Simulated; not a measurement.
# Ga2O3: pressure 22.5 GPa

Start from Ga₂O₃ (space group C2/m, No. 12; a = 12.256 Å, b = 3.039 Å, c = 5.808 Å, α = γ = 90.00°, β = 103.81°).

Perturbation: a hydrostatic pressure of 22.5 GPa.

The values are results of plane-wave PAW DFT at the r2SCAN level (unnamed code 500 eV), no SOC, not measurements. Settings: 11×11×6 k-points, 0.05 eV Fermi–Dirac smearing.

| quantity | base | changed | shift |
|---|---|---|---|
| volume per atom | 10.50 Å³ | 9.13 Å³ | -1.37 Å³ |
| density | 5.93 g/cm³ | 6.82 g/cm³ | +0.89 g/cm³ |
| shortest interatomic distance | 1.834 Å | 1.815 Å | -0.019 Å |
| band gap | 3.02 eV | 3.89 eV | +0.87 eV |
| gap character | indirect, k = (0.455, -0.455, -1/2) in the run's primitive reciprocal basis → Γ | indirect, M₂ → Γ | – |
| smallest direct gap | 3.05 eV | 3.91 eV | +0.86 eV |
| width of the top valence band | 0.69 eV | 0.59 eV | -0.106 eV |

Cell and atoms are relaxed under the load. This is not a smooth compression of the starting β structure: within the same space group the cell rearranged into a denser form, with a down from 12.256 to 10.690 Å and c up from 5.808 to 6.054 Å. The shifts combine this structural change with the effect of pressure. Whether these cells are dynamically stable was not tested. Competing high-pressure phases were not computed.
